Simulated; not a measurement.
Defect migration in beta Si3N4 with all lengths changed by -1 %: interstitial H, charge state +1. The step: H moves alone to another site; the atom moves 1.56 Å along (-0.09, -0.03, -0.50) of the unit cell; the moving atom starts with neighbours N at 1.03; Si at 2.15, 2 Si at 2.16 Å and ends with N at 1.03; Si at 2.15, 2 Si at 2.16 Å. DFT values are from the program (plane-wave PAW, 420 eV unless said) in a cell of 84 host sites, spin-restricted, static, with no finite-size correction. The charge state is imposed; whether it is stable for some Fermi level was not computed. Sites that were not tried may lie lower. The start lies 0.51 eV above the lowest site run (PBE). For the PBE band: the saddle point's order was not checked, and it lies on a symmetry element of the cell, where a band can be held.

| Level | Forward barrier (eV) | Cost of the band or of the saddle's single point |
|---|---|---|
| CHGNet universal potential (has no charge state), its own band | 0.61 | - |
| PBE, a 2×2×2 k-point mesh shifted by half a step along c, band relaxed | 0.55 | around 30 core-minutes (rough) |

The program is a first-principles code.
